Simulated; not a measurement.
System: K vacancy in KF (Fm-3m) (charge state -1). The step: a nearby K atom hops onto the vacant site; the atom moves 3.63 Å along (0.00, -0.47, -0.47) of the unit cell; the moving atom starts with neighbours 2 F at 2.65, 2 F at 2.72, 2 F at 2.78 Å and ends with 2 F at 2.65, 2 F at 2.72, 2 F at 2.78 Å. DFT values are from the program (plane-wave PAW, 420 eV unless said) in a cell of 64 host sites, spin-restricted, static, with no finite-size correction. The charge state is imposed; whether it is stable for some Fermi level was not computed. Forms of the defect that were not tried may lie lower. For the PBE band: the saddle point's order was not checked, and it lies on a symmetry element of the cell, where a band can be held.

```
Level                                                              Forward barrier (eV)  Cost of the band or of the saddle's single point
-----------------------------------------------------------------  --------------------  ------------------------------------------------
CHGNet universal potential (has no charge state), its own band                     0.64                                                 -
PBE, the Γ point alone, band relaxed                                               0.69                            roughly 6 core-minutes
PBE, a 2×2×2 k-point mesh shifted by half a step, same geometries                  0.70                     very roughly 2.5 core-minutes
```

The program is an electronic-structure code.
